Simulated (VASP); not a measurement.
# TiN: stress against strain

TiN (rock salt, Fm-3m, 9.528 Å³/atom and stress up to 0.02 GPa in the relaxed cell, cube axes along x, y and z) under a strain ε along a cube axis (axis z), the other axes held. r2SCAN in VASP (plane waves, PAW), 600 eV, 18×18×18 Γ-centred mesh, Methfessel-Paxton smearing 0.10 eV; ions are relaxed, or left where forces stay under 0.02 eV/Å, within the symmetry of each cell. Stress is positive for a compressed cell.

Here s stands for strain and y for stress zz.

| strain (%) | stress zz (GPa) |
|---|---|
| -1.50 | 10.10 |
| -1.00 | 6.55 |
| -0.50 | 3.19 |
| 0.00 | 0.02 |
| 0.50 | -2.92 |
| 1.00 | -5.67 |
| 1.50 | -8.24 |
| 3.00 | ? |

Fit y of the 7 rows that show it with a straight line. Means: s 0, y 0.433. About the means, the sum of products is -42.785 and the sum of squares of s is 7.0000; the slope is their ratio. Least squares gives y = 0.433 - 6.1121·s. Residuals (row less fit): 0.499, 0.005, -0.299, -0.413, -0.297, 0.009, 0.495; standard error 0.410 (degrees of freedom: 5). The slope gives the elastic constant C11 = about 610 GPa.

**Question.** What does the fit predict for y at s = 3.00, and how far is the calculated value from it?

**Answer.** y = 0.433 - 6.1121 × 3.0 = -17.903 GPa. The calculation gives -15.19 GPa, 2.713 GPa above the prediction (10.7 % of the range of y in the table). The row lies outside the fitted rows, so this is an extrapolation. From the scatter of the fitted rows alone, a prediction at this place has a standard error of 0.640 GPa, so the miss is 4.2 times that.

A polynomial of degree 2 through the 12 other runs of the series gives -14.91 there, so most of the miss is curvature that the fit leaves out. In a metal these values are sensitive to mesh and smearing; energies are taken to zero smearing, stresses follow the free energy. The runs aren't spin-polarised. For TiN: the electron count is odd and the run is not spin-polarised, which forces a metal. Rows are the converged runs of the series near zero and its far end, less any whose ions stayed unrelaxed beside relaxed ones; series whose fitted rows scatter by over a few per cent of the range, as at a crossing or softening among them, aren't shown in this form. Most that stay on the fit to the last digits aren't either.
